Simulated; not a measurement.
## By hand: energy of one form of LiF over another

Consider the energy of one form of LiF over another. The value is E(A) − E(B), in meV per atom.

A: LiF (P6₃/mmc), 4 atoms in the cell; this is a structure built by hand that this text hasn't matched to a measured one.
```yaml
crystal:
  lattice:
    - [3.32832, 0.00000, 0.00000]
    - [-1.66416, 2.88241, 0.00000]
    - [0.00000, 0.00000, 4.09793]
  atoms:
    - { symbol: Li, position: [0.33333, 0.66667, 0.75000] }
    - { symbol: F, position: [0.66667, 0.33333, 0.75000] }
    - { symbol: F, position: [0.33333, 0.66667, 0.25000] }
    - { symbol: Li, position: [0.66667, 0.33333, 0.25000] }
```

B: LiF (zinc blende, F-43m), 2 atoms in the cell; this is a structure built by hand that this text hasn't matched to a measured one.
```
LiF
1.0
    0.00000     2.18189     2.18189
    2.18189     0.00000     2.18189
    2.18189     2.18189     0.00000
Li F
1 1
Cartesian
  0.00000   0.00000   0.00000
  1.09094   1.09094   1.09094
```

The program with PAW potentials; structures come from PBE relaxations, nuclei static, no net charge. The program runs with its default PAW set. Other levels take these structures. The lattices are those relaxed with PBE, so at other levels the solids can be strained, which adds to the spread. A D4 dispersion term was computed beside r2SCAN and is taken off here; PBEsol was run without one.

Total energies of the cells in eV, at zero smearing width. They compare only within one column; the weights balance every element.

| cell | atoms | weight | r2SCAN | PBEsol |
|---|---|---|---|---|
| A: LiF (P6₃/mmc) | 4 | +1 | -2036.54349 | -2013.03755 |
| B: LiF (zinc blende) | 2 | −2 | -1018.23520 | -1006.48669 |

r2SCAN: (-2036.54349) − 2 × (-1018.23520) = -0.073 eV; dividing by 4 atoms gives -18 meV/atom.

PBEsol: (-2013.03755) − 2 × (-1006.48669) = -0.064 eV; dividing by 4 atoms gives -16 meV/atom.

What follows from the r2SCAN value: Against the thermal energy at 300 K, k_BT = 25.9 meV, the difference of 18.3 meV per atom is 0.71 k_BT. To turn the order at 1000 K, where k_BT = 86.2 meV, the higher one would need 0.21 k_B per atom more entropy.
